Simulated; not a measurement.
The complex Mo vacancy + O interstitial in bcc Mo (the Mo site; off centre in the vacancy) and its isolated parts, neutral cells.

These are PBE, PAW (plane waves to 420 eV) values and carry that method's errors. Set-up: 54-site cell; 4×4×4 shifted k-points; finite-size errors of tenths of an eV; the relaxation kept the symmetry of the starting site.

```tsv
defect	charge	E_f, elements as references (eV)
Mo vacancy	0	2.96
O interstitial	0	-0.02
```

Task: Is the complex bound, and by how much?

Result: The complex has E_f = 0.23 eV: 2.96 + -0.02 − (0.23) = 2.71 eV, bound.
